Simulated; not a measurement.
## PbI2, response to strain

Take PbI$_{2}$ in the CdI2 type structure (space group P-3m1, No. 164; a = 4.560 Å, c = 7.054 Å) as the base.

Strains are applied to the cell and any free atomic positions relax.

The values are results of r2SCAN+rVV10 (plane waves to 500 eV, PAW, without spin-orbit coupling), not measurements.

Computed cases, in order: isotropic strain −2.31 %; the unstrained base; isotropic strain +0.15 %; isotropic strain +1.11 %; isotropic strain +3.58 %.

Question: Between which two neighbouring cases does the gap turn between direct and indirect?

Answer: Between isotropic strain +1.11 % (2.63 eV, direct at A) and isotropic strain +3.58 % (2.61 eV, indirect, H → A). The whole series: isotropic strain −2.31 %: 2.46 eV, direct at A; the unstrained base: 2.58 eV, direct at A; isotropic strain +0.15 %: 2.59 eV, direct at A; isotropic strain +1.11 %: 2.63 eV, direct at A; isotropic strain +3.58 %: 2.61 eV, indirect, H → A.

Spin-orbit coupling, missing from the scalar runs, can matter with I and Pb. Whether these cells are dynamically stable was not tested.

The program is an electronic-structure code.
